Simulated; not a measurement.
## Mg: pressure 0.7 GPa

Base system: Mg in the hcp (Mg type) structure (space group P6_3/mmc, No. 194; a = 3.186 Å, c = 5.224 Å).

Now apply this change: cell and atoms relaxed at a pressure of 0.7 GPa.

Calculations: PBE, PAW, 420 eV (no spin-orbit coupling). Γ-centred 17×17×9 mesh, Fermi–Dirac width 0.05 eV.

```tsv
quantity	base	changed	shift
density	1.76 g/cm³	1.79 g/cm³	+0.03 g/cm³
lattice parameter a	3.186 Å	3.167 Å	-0.019 Å
c/a ratio	1.639	1.639	-0.0007
enthalpy H = E + PV relative to the base's energy	–	+0.10 eV/atom	–
band gap	zero	zero	–
```

Load acts through the strain it causes; cell and atoms are relaxed under it. No phonon test of stability was made.
